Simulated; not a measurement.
## CaZrN2 (R-3m, No. 166, 4 atoms in the cell; start mp-1029267)

Calculation: PBE0 form with 20 % exact exchange (plane waves, PAW).

Run with plane-wave cutoff 460 eV, 8×8×8 k mesh, Fermi–Dirac smearing 0.01 eV, scalar-relativistic PAW data made under PBE.

Cell (relaxed with PBEsol):

```cif
data_Ca3N6Zr3
_chemical_formula_sum 'Ca3 Zr3 N6'
_space_group_name_H-M_alt 'R-3m :H'
_space_group_IT_number 166
_space_group_name_Hall '-R 3 2"'
_cell_length_a 3.28592
_cell_length_b 3.28592
_cell_length_c 16.66788
_cell_angle_alpha 90.000
_cell_angle_beta 90.000
_cell_angle_gamma 120.000
loop_
_atom_site_label
_atom_site_type_symbol
_atom_site_symmetry_multiplicity
_atom_site_Wyckoff_symbol
_atom_site_fract_x
_atom_site_fract_y
_atom_site_fract_z
_atom_site_occupancy
Ca1 Ca 3 a 0.00000 0.00000 0.00000 1
Zr1 Zr 3 b 0.00000 0.00000 0.50000 1
N1 N 6 c 0.00000 0.00000 0.23853 1
```
(The calculation used a cell of 4 atoms; values per cell refer to that cell.)

- band gap: 1.69 eV (on the SCF k mesh)
- smallest direct gap on the k points sampled: 2.40 eV
- Γ–Γ gap: 4.15 eV

Note: cell and atoms aren't relaxed at this level (largest force component 0.08 eV/Å, pressure 3.0 GPa).

Spin–orbit coupling is not included.

Static lattice: no zero-point or thermal effects.

Cost on a shared machine: about 6 core-minutes (a rough figure).

A start named mp-… is a Materials Project structure, which need not be a measured phase.
